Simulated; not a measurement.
C on the O site in monoclinic ZrO2, relaxed from 2 sites or starts (the O(2,4-fold) site; the O(1,3-fold) site); at each charge the lowest end counts.

All values below come from PBE, PAW (plane waves to 420 eV). Details: 96-site cell; 2×2×2 shifted k-points; charged states image-corrected; finite-size errors of tenths of an eV; flagged in the runs: for some of the defects a host whose relaxation on this sampling wasn't shown to rest, a strain field that reaches the edge of the cell.

```tsv
charge	neighbours at the lowest end (Å)	corrected energy + q E_VBM, against the first (eV)
+1	O 1.41, Zr 2.18, Zr 2.29, Zr 2.56	0.00
0	Zr 2.16, Zr 2.19, Zr 2.34	2.35
−1	Zr 2.17, Zr 2.20, Zr 2.25, Zr 2.28	3.84
−2	Zr 2.13, Zr 2.13, Zr 2.15, Zr 2.17	5.48
```

Charges from +1 to −2 were run. The lines E(q) + q E_F give the stable charge, which changes above the valence-band maximum at (+1/−2) at 1.83 eV.
